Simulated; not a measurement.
Output of an unnamed-code run (abridged):

```
WARN dft: RAYON_NUM_THREADS=1 ignored (pool sized by the plan → 1); use --threads N
Pseudopotentials: kind: paw
Pseudopotential: Hf, paw, valence charge 26
Pseudopotential: Br, paw, valence charge 7
Pseudopotential: N, paw, valence charge 5
Crystal: 6 atoms, lattice volume = 293.322 Å³
Basis set: ecut = 420 eV, 5661 PW (Γ), exchange–correlation on 48×60×270 points (8 copies of the dense FFT grid, shifted against one another)
Bands: 46, of which v1, the nominal top of the filled ones, is band 38 counted from 1 (37 counted from 0)
Symmetry: 8 space group operations
Space group: Pmmn (ITA 59), of the structure as read, at distance tolerance 6.6e-5 Å
k-points: 16 of 36
PAW frozen core: Hf, regenerated for the run's functional, and the local potential with it
PAW frozen core: Br, regenerated for the run's functional, and the local potential with it
PAW frozen core: N, regenerated for the run's functional, and the local potential with it
Initial density: superposition of atomic densities (neutral atoms: chi_scale 0, normalization atom), corrected by the library's trained network
Initial wavefunctions: pseudopotential atomic-orbital guess
Eigensolver: davidson
Functional: x = pbesol(κ = 0.804, μ = 0.12345679012345678), c = pbesol(β = 0.046)
SCF iter   1: F=—  HF=-37436.242198 eV  |F-HF|=—  |Δ(HF+E_count)|=         —  Δρ=5.89e-3  dr2=1.17e-1  ethr=1.77e-3  ⟨swp⟩=9.6  Hψ=3410  notcnv=0
all-band conjugate gradients solve this SCF's bands
preconditioner: auto → Resta (q_TF=auto, 2.178 Å⁻¹)
SCF iter   2: F=—  HF=-37436.222334 eV  |F-HF|=—  |Δ(HF+E_count)|=   1.99e-2  Δρ=2.33e-3  dr2=1.74e-2  ethr=1.54e-4  ⟨swp⟩=3.0  Hψ=1466  notcnv=0  defer=42
SCF iter   3: F=—  HF=-37436.219344 eV  |F-HF|=—  |Δ(HF+E_count)|=   2.99e-3  Δρ=6.46e-4  dr2=1.13e-3  ethr=2.29e-5  ⟨swp⟩=2.4  Hψ=1247  notcnv=0  defer=42
SCF iter   4: F=—  HF=-37436.219732 eV  |F-HF|=—  |Δ(HF+E_count)|=   3.89e-4  Δρ=2.67e-4  dr2=1.73e-4  ethr=1.49e-6  ⟨swp⟩=2.5  Hψ=1265  notcnv=0  defer=42
SCF iter   5: F=—  HF=-37436.219823 eV  |F-HF|=—  |Δ(HF+E_count)|=   9.03e-5  Δρ=6.49e-5  dr2=1.69e-5  ethr=2.28e-7  ⟨swp⟩=2.1  Hψ=1277  notcnv=0  defer=42
SCF iter   6: F=—  HF=-37436.219978 eV  |F-HF|=—  |Δ(HF+E_count)|=   1.55e-4  Δρ=2.70e-5  dr2=2.04e-6  ethr=2.22e-8  ⟨swp⟩=2.9  Hψ=1521  notcnv=0  defer=42
SCF iter   7: F=—  HF=-37436.219980 eV  |F-HF|=—  |Δ(HF+E_count)|=   2.63e-6  Δρ=1.15e-5  dr2=4.07e-7  ethr=2.68e-9  ⟨swp⟩=2.0  Hψ=1254  notcnv=0  defer=42
SCF iter   8: F=-37436.219980 eV  HF=-37436.219980 eV  |F-HF|=5.18e-9  |Δ(HF+E_count)|=   3.33e-8  Δρ=2.05e-6  dr2=1.34e-8  ethr=1.32e-10  ⟨swp⟩=13.6  Hψ=3602  notcnv=0
SCF 1 converged in 8 iterations: F = -37436.219980 eV  dr2 = 1.34e-8
SCF converged after 8 iterations
Free energy (F): -37436.219980 eV
Harris-Foulkes:  -37436.219980 eV  (|F-HF|=5.18e-9)
Internal energy: -37436.219980 eV  (E = F + TS)
E sigma→0 (E₀):  -37436.219980 eV
Fermi energy:    1.180301 eV
--- Per-component energies (eV) ---
  E_band       = -1082.237936
  E_kinetic    = 1369.397063
  E_local      = -77913.886833  (includes V_loc(G=0)·N_el)
  E_nonlocal   = -2242.579050
  E_hartree    = 37907.266650
  E_xc         = -1236.292945
  E_vxc        = -890.030584  (∫ρ·V_xc dr)
  E_paw        = -18264.276867  (= ΣΔE_a)
  E_vpaw       = 2780.329801  (= ΣTr[D̂ρ^β])
  E_aug_tail   = 0.000180  (compensation charges beyond the density's cutoff)
  E_ewald      = 22941.408900
  E_core_change = 2.742921  (= ΣΔE_core)
  E_smearing   = -0.000000  (= −TS)
  E_closure    = -0.000000  (closes the sum)
  Σ components = -37436.219980   (vs F -37436.219980, Δ=0.00e0)
--- Forces (eV/Å), atoms counted from 1 ---
  atom   1  Hf     0.00000000     0.00000000    -0.13500055
  atom   2  Hf     0.00000000     0.00000000     0.13500055
  atom   3  Br     0.00000000     0.00000000     0.22439634
  atom   4  Br     0.00000000     0.00000000    -0.22439634
  atom   5  N      0.00000000     0.00000000    -0.07487125
  atom   6  N      0.00000000     0.00000000     0.07487125
  max |Σ_I F_I| component: 2.78e-17 eV/Å
--- Stress (GPa, compression-positive) ---
       -1.264876       0.000000       0.000000
        0.000000      -0.942338       0.000000
        0.000000       0.000000      -0.873324
  P = ⅓ Tr σ = -1.0268 GPa (-10.268 kbar)
  The stress holds the Pulay correction. Without it, at fixed plane waves, as pw.x and ABINIT print it: P = -1.1145 GPa
--- Band table (eV; the first three rows and the last of 16) ---
  k-point 0: bands = ["-61.1937", "-61.1562", "-30.1192", "-30.0274", "-29.9236", "-29.8918", "-29.7232", "-29.7159", "-14.5422", "-14.2157", "-13.5931", "-13.0481", "-11.1261", "-11.1232", "-11.1097", "-11.1070", "-11.1018", "-11.0980", "-11.0859", [...]
  k-point 1: bands = ["-61.1910", "-61.1586", "-30.1303", "-30.0760", "-29.9091", "-29.8533", "-29.7333", "-29.7292", "-14.4483", "-14.1994", "-13.4666", "-12.9360", "-11.1244", "-11.1234", "-11.1115", "-11.1101", "-11.1075", "-11.1028", "-11.1004", [...]
  k-point 2: bands = ["-61.1839", "-61.1652", "-30.1555", "-30.1409", "-29.8698", "-29.8051", "-29.7659", "-29.7535", "-14.2835", "-14.1729", "-13.1181", "-12.7490", "-11.1322", "-11.1218", "-11.1173", "-11.1158", "-11.1059", "-11.1058", "-11.1009", [...]
  k-point 15: bands = ["-61.1697", "-61.1697", "-30.2006", "-30.2006", "-29.9681", "-29.9681", "-29.7484", "-29.7484", "-13.8159", "-13.8159", "-12.3873", "-12.3873", "-11.1368", "-11.1368", "-11.1173", "-11.1173", "-11.1004", "-11.1004", [...]
```

The structure:

```xyz
6
Lattice="3.5760 0.0000 0.0000 0.0000 4.1246 0.0000 0.0000 0.0000 19.8869" Properties=species:S:1:pos:R:3 pbc="T T T"
Hf     1.7880     0.0000    10.8034
Hf     0.0000     2.0623     9.0835
Br     1.7880     2.0623     7.0000
Br     0.0000     0.0000    12.8869
N      1.7880     2.0623    10.2482
N      0.0000     0.0000     9.6387
```

Write an input that gives this output.

Other spellings and defaults could give the same log, and not every line can be read from it. The input that was run (DFT, PBEsol, plane waves, default PAW files made with PBE):

Unnamed-code input:
```yaml
crystal:
  lattice:
    - [3.57603100, 0.00000000, 0.00000000]
    - [0.00000000, 4.12455000, 0.00000000]
    - [0.00000000, 0.00000000, 19.88690100]
  atoms:
    - { symbol: Hf, position: [0.50000000, 0.00000000, 0.54324200] }
    - { symbol: Hf, position: [0.00000000, 0.50000000, 0.45675800] }
    - { symbol: Br, position: [0.50000000, 0.50000000, 0.35199000] }
    - { symbol: Br, position: [0.00000000, 0.00000000, 0.64801000] }
    - { symbol: N, position: [0.50000000, 0.50000000, 0.51532500] }
    - { symbol: N, position: [0.00000000, 0.00000000, 0.48467500] }
basis:
  ecutwfc: 420.0
kpoints:
  mp_grid:
    grid: [6, 6, 1]
hamiltonian:
  xc: pbesol
  pseudopotentials:
    kind: paw
scf:
  occupations:
    method: fermi_dirac
    width: 0.01
output:
  forces: true
  eigenvalues: true
  stress: true
```

The starting cell comes from a database of computed structures (which also holds hypothetical and non-ambient phases and stackings), without a prior relaxation at this level. The slab is cut from that crystal, and its faces are unrelaxed. Its lattice was rescaled by up to half a per cent. Spin-orbit coupling is off. Spin polarisation is off, though cut faces can carry moments; a gap of a slab can lie between surface states.

The unnamed code is a quantum-chemistry and plane-wave program.
